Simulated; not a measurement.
Start from K₂Se in the anti-fluorite structure (space group Fm-3m, No. 225; a = 7.610 Å). Axes: x, y, z lie along the cube axes.

All numbers come from plane-wave PAW DFT at the PBEsol level (unnamed code 420 eV), without spin-orbit coupling.

It is then changed as follows: tensor shear ε_xy = +2.00 % (engineering shear γ = 0.0400), atoms relaxed at fixed cell.

Predict the stress tensor and what it implies for the stiffness.

Stress of the strained cell less that of the base (GPa, compression positive):
```
   0.01   -0.32    0.00
  -0.32    0.01    0.00
   0.00    0.00    0.01
```

Then −Δσ/γ with γ = 2ε = 0.0400 gives secant stiffness values (nonlinear terms included at this strain): C66 ≈ 8.0 GPa.

Whether these cells are dynamically stable was not tested.
